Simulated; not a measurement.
# Effect of strain tensor (xx, yy, zz, yz, xz, xy) = (−1.22, −1.92, −1.32, +0.31, +0.11, +0.50) % on Si

Base system: Si in the diamond structure (space group Fd-3m, No. 227; a = 5.444 Å). Axes: x, y, z lie along the cube axes.

Perturbation: strain tensor (xx, yy, zz, yz, xz, xy) = (−1.22, −1.92, −1.32, +0.31, +0.11, +0.50) %, atoms relaxed at fixed cell.

Level of theory: r2SCAN, scalar-relativistic without spin-orbit coupling, earlier PAW set. k-mesh 10×10×10 (Γ-centred); smearing 0.05 eV (Fermi–Dirac).

The volume per atom drops by 0.89 Å³ to 19.28 Å³ and the space group goes from Fd-3m (No. 227) to P-1 (No. 2). The shortest interatomic distance decreases by 0.0396 Å (2.357 Å → 2.318 Å) and the energy increases by 14 meV/atom. The pressure (mean of the normal stresses, compression positive) goes from zero to 4.79 GPa and the band gap falls by 0.20 eV (0.78 eV → 0.58 eV). The gap character comes out as indirect, Γ → Γ–V (87 % along) and the smallest direct gap falls by 0.143 eV to 2.59 eV. The valence-band top at Γ (three highest levels, from the VBM) changes from 0.00, 0.00, 0.00 eV to 0.00, -0.08, -0.14 eV and the valley order (the lowest conduction-band minima on the path, energy above the VBM, named in the base's zone) becomes a point along [010], about 1.0 Å⁻¹ from Γ 0.58 eV; a point along [001], about 1.0 Å⁻¹ from Γ 0.62 eV; a point along [100], about 1.0 Å⁻¹ from Γ 0.64 eV; L along [1-11] 1.86 eV (base: a point along ⟨100⟩, about 1.0 Å⁻¹ from Γ 0.78 eV; L along ⟨111⟩ 1.84 eV). The stress (xx, yy, zz, yz, xz, xy; compression positive) is (4.50, 5.26, 4.61, -0.54, -0.19, -0.85) GPa.

Whether these cells are dynamically stable was not tested. Labels are those of the standard path for the cell's own space group.
